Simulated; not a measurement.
O on the unreconstructed (0001) surface of MoP (top plane P), one in a 1x1 cell, started at the site 'over Mo at depth 1.6 Å'

Computed with PBE (plane waves to 420 eV, PAW).

Model: 8-atom slab, 9.6 Å thick at the start under the adsorbate (thin: gaps and levels are the slab's own), 10x10x1 mesh, Fermi-Dirac 0.1 eV, dipole correction, 3 atoms held, the rest relaxed; start symmetry kept, larger cells not searched; no spin, no spin-orbit, no U, no dispersion correction.

| Quantity | Value |
|---|---|
| adsorption energy against ½ O2(g) | -0.19 eV |
| work function of the top face | 5.08 eV |
| change of the work function | -0.47 eV |
| shift of the top vacuum level against the same slab when clean | -0.48 eV |
| energy released by relaxation | 0.050 eV |
| height of the binding atom over the top host atoms | 0.668 Å |
| nearest host atoms of the binding atom | P at 1.99 Å, Mo at 2.34 Å, P at 4.36 Å |
| host atoms bonded to the adsorbate at the end | Mo + P |
| largest move of a host atom | 0.08 Å |
| cost | very roughly 29 core-seconds |

More negative is more strongly bound.
